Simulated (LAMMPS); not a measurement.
Symmetric tilt boundaries about [001] in Cu (fcc) at 0 K, each the lowest of many starting structures.

Method: classical force field (static), pair style eam, the elements' _smf7.eam files (smf7); code LAMMPS.

```
rotation (°)      energy    Σ  excess volume     plane
------------  ----------  ---  -------------  --------
8.17          0.549 J/m²  197         0.08 Å  (14 1 0)
12.7          0.692 J/m²   41         0.14 Å     (910)
14.3          0.727 J/m²   65         0.16 Å     (810)
15.2          0.749 J/m²  229         0.17 Å  (15 2 0)
16.3          0.766 J/m²   25         0.18 Å     (710)
17.5          0.790 J/m²  173         0.19 Å  (13 2 0)
18.9          0.806 J/m²   37         0.20 Å     (610)
20.6          0.833 J/m²  125         0.21 Å  (11 2 0)
22.6          0.847 J/m²   13         0.23 Å     (510)
25.1          0.878 J/m²   85         0.25 Å     (920)
28.1          0.884 J/m²   17         0.27 Å     (410)
31.9          0.908 J/m²   53         0.30 Å     (720)
33.4          0.910 J/m²  109         0.31 Å  (10 3 0)
36.9          0.875 J/m²    5         0.33 Å     (310)
40            0.930 J/m²  137         0.31 Å  (11 4 0)
41.1          0.939 J/m²   73         0.31 Å     (830)
42.1          0.946 J/m²   97         0.31 Å  (13 5 0)
43.6          0.947 J/m²   29         0.30 Å     (520)
46.4          0.952 J/m²   29         0.32 Å     (730)
48.9          0.951 J/m²   73         0.32 Å  (11 5 0)
53.1          0.910 J/m²    5         0.33 Å     (210)
56.6          0.898 J/m²  109         0.30 Å  (13 7 0)
57.2          0.892 J/m²  157         0.30 Å  (11 6 0)
58.1          0.881 J/m²   53         0.29 Å     (950)
59.5          0.865 J/m²   65         0.28 Å     (740)
60.5          0.852 J/m²  193         0.28 Å  (12 7 0)
```

Caution (rows 8.17; 15.2): the lowest energy was reached by under three starts, so a lower structure may have been missed.
